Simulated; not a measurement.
Subject: the strain energy of CuCl, cell A over cell B. The value is E(A) − E(B), in meV per atom.

A: CuCl (wurtzite, P6₃mc), 4 atoms in the cell, strained: lattice held at the given values; this is a cell whose start was taken from, or built on, an entry of a structure database, and that this text hasn't matched to a measured one; spin state with PBE: run without spin, k-point mesh 9×9×5 on the run's own vectors.
```
CuCl
1.0
    3.93231     0.00000     0.00000
   -1.96616     3.40548     0.00000
    0.00000     0.00000     6.09285
Cu Cl
2 2
Cartesian
  1.96616   1.13516   5.37246
  0.00000   2.27032   2.32603
  1.96616   1.13516   3.00521
  0.00000   2.27032  -0.04122
```

B: CuCl (wurtzite, P6₃mc), 4 atoms in the cell, strained: lattice held at the given values; this is a cell whose start was taken from, or built on, an entry of a structure database, and that this text hasn't matched to a measured one; spin state with PBE: run without spin, k-point mesh 9×9×5 on the run's own vectors.
```yaml
crystal:
  lattice:
    - [3.78107, 0.00000, 0.00000]
    - [-1.89054, 3.27450, 0.00000]
    - [0.00000, 0.00000, 6.21719]
  atoms:
    - { symbol: Cu, position: [0.66667, 0.33333, 0.87299] }
    - { symbol: Cu, position: [0.33333, 0.66667, 0.37299] }
    - { symbol: Cl, position: [0.66667, 0.33333, 0.50201] }
    - { symbol: Cl, position: [0.33333, 0.66667, 0.00201] }
```

All numbers come from an electronic-structure code, plane waves with PAW, the program's default PAW set, cutoff 420 eV. The structures are at rest with PBE, within the held lattices; other levels are single points on them. HSE06 runs on coarser k-point meshes, mended by the PBE difference between the two meshes. Neutral cells; Fermi-Dirac smearing of at most 0.05 eV in the solids, energies taken to zero width. The lattices are those relaxed with PBE or held as stated, so at other levels the solids can be strained, which adds to the spread. A dispersion term (D3(BJ), or D4 for r2SCAN) was computed beside these levels and is taken off wherever the name lacks it. The PAW files were made for PBE and serve at the other functionals too. Space groups of crystals are read within 0.01 Å. Static lattices, no vibrational contributions. The d electrons get no Hubbard U.

### Question
Predict the value from HSE06.

### Answer
-2 meV/atom for A less B, too close to call.

### Question
List the value at the remaining levels and say how far they part.

### Answer
```
Method  value (meV/atom)  less HSE06
------  ----------------  ----------
PBE                    4           6
```

The levels shown span 6 meV/atom, from HSE06 (-2) to PBE (4).
